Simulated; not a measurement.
Take NaCl in the rock salt structure (space group Fm-3m, No. 225; a = 5.696 Å) as the base. Axes: x, y, z lie along the cube axes.

Structures relaxed with PBE, no spin-orbit coupling.

Base:

Simulated powder pattern, Cu Kα, λ = 1.54184 Å (kinematic, ideal powder, no thermal factors, no anomalous dispersion; the 8 strongest lines at most, above 2 %, up to 2θ = 90°):

```tsv
2θ (°)	I/Imax (%)	hkl
27.12	8.2	(111)
31.41	100	(200)
45.02	66	(220)
55.92	21	(222)
65.56	9.4	(400)
74.50	25	(420)
83.07	18	(422)
```

After one change:

Simulated powder pattern, Cu Kα, λ = 1.54184 Å (kinematic, ideal powder, no thermal factors, no anomalous dispersion; the 8 strongest lines at most, above 2 %, up to 2θ = 90°):

| 2θ (°) | I/Imax (%) |
|---|---|
| 27.82 | 13 |
| 30.57 | 63 |
| 33.03 | 100 |
| 45.62 | 73 |
| 47.41 | 32 |
| 57.47 | 34 |
| 73.59 | 15 |
| 86.97 | 19 |

Task: Which of these changes matches the shifts?
A. biaxial strain −4.78 %, plane normal [001], relaxed out of plane
B. strain tensor (xx, yy, zz, yz, xz, xy) = (−0.50, −0.09, −0.04, +1.01, +0.12, +0.80) %
C. biaxial strain +3.98 %, plane normal [001], relaxed out of plane
D. isotropic strain +1.82 %

Result: A, biaxial strain −4.78 %, plane normal [001], relaxed out of plane. Its volume per atom is 21.51 Å³ against 23.09 Å³, and its space group is I4/mmm (No. 139).

No phonon test of stability was made.
